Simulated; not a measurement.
# AgSbTe₂ (R-3m, No. 166, 4 atoms in the cell; start mp-12360)

Method: PBE0 (plane waves, PAW).

Run with plane-wave cutoff 460 eV, 8×8×8 k mesh, Fermi–Dirac smearing 0.01 eV, no spin polarisation, scalar-relativistic PAW data made under PBE.

Cell (relaxed with PBEsol):

```cif
data_AgSbTe2
_chemical_formula_sum 'Ag1 Sb1 Te2'
_space_group_name_H-M_alt 'P 1'
_space_group_IT_number 1
_cell_length_a 7.22533
_cell_length_b 7.22533
_cell_length_c 7.22533
_cell_angle_alpha 34.457
_cell_angle_beta 34.457
_cell_angle_gamma 34.457
loop_
_space_group_symop_operation_xyz
  'x, y, z'
loop_
_atom_site_label
_atom_site_type_symbol
_atom_site_fract_x
_atom_site_fract_y
_atom_site_fract_z
_atom_site_occupancy
Ag1 Ag 0.50000 0.50000 0.50000 1
Sb1 Sb 0.00000 0.00000 0.00000 1
Te1 Te 0.24401 0.24401 0.24401 1
Te2 Te 0.75599 0.75599 0.75599 1
```

```json
{
 "band_gap": "0.23 eV (on the SCF k mesh)",
 "smallest_direct_gap_on_the_k_points_sampled": "1.33 eV",
 "Γ–Γ gap": "2.42 eV"
}
```

Note: cell and atoms aren't relaxed at this level (largest force component 0.46 eV/Å, pressure 2.6 GPa).

Spin–orbit coupling is not included; it can close the smallest gap of 0.23 eV.

Computed values are for the static lattice.

A start named mp-… is a Materials Project structure, which need not be a measured phase.
